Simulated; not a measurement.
# A computed series for MgSe: response to strain

Take MgSe in the rock salt structure (space group Fm-3m, No. 225; a = 5.450 Å) as the base. Axes: x, y, z lie along the cube axes.

Strains are applied to the cell and any free atomic positions relax.

Method: plane-wave PAW DFT at the PBEsol level (unnamed code 420 eV), spin-orbit coupling left out.

Notes on the quantities. pressure: mean of the normal stresses, compression positive; energy relative to the base: free energy F.

```tsv
variant	pressure	smallest direct gap	energy relative to the base	gap character	volume per atom
base	0.00 GPa	2.50 eV	0 meV/atom	–	20.23 Å³
uniaxial strain ε_zz = −3.00 %	2.24 GPa	2.66 eV	+8.1 meV/atom	indirect, Γ → M	19.62 Å³
uniaxial strain ε_zz = −2.50 %	1.82 GPa	…	+5.5 meV/atom	indirect, Γ → M	19.72 Å³
uniaxial strain ε_zz = −2.00 %	1.42 GPa	2.61 eV	+3.5 meV/atom	indirect, Γ → M	19.83 Å³
uniaxial strain ε_zz = −0.50 %	0.33 GPa	2.53 eV	+0.2 meV/atom	indirect, Γ → M	20.13 Å³
uniaxial strain ε_zz = +0.50 %	-0.31 GPa	2.46 eV	+0.2 meV/atom	indirect, Γ → X	20.33 Å³
uniaxial strain ε_zz = +1.00 %	-0.62 GPa	2.41 eV	+0.8 meV/atom	indirect, Γ → X	20.43 Å³
uniaxial strain ε_zz = +2.00 %	-1.18 GPa	2.31 eV	+3.0 meV/atom	indirect, Γ → X	20.63 Å³
uniaxial strain ε_zz = +2.50 %	-1.44 GPa	2.27 eV	+4.5 meV/atom	indirect, Γ → X	20.74 Å³
uniaxial strain ε_zz = +3.00 %	-1.69 GPa	2.22 eV	…	indirect, Γ → X	20.84 Å³
```

Question: What belongs in the blanks?

Answer: 
- uniaxial strain ε_zz = −2.50 %, smallest direct gap: 2.63 eV
- uniaxial strain ε_zz = +3.00 %, energy relative to the base: +6.4 meV/atom

Whether these cells are dynamically stable was not tested. k-point labels follow each cell's own Brillouin zone.
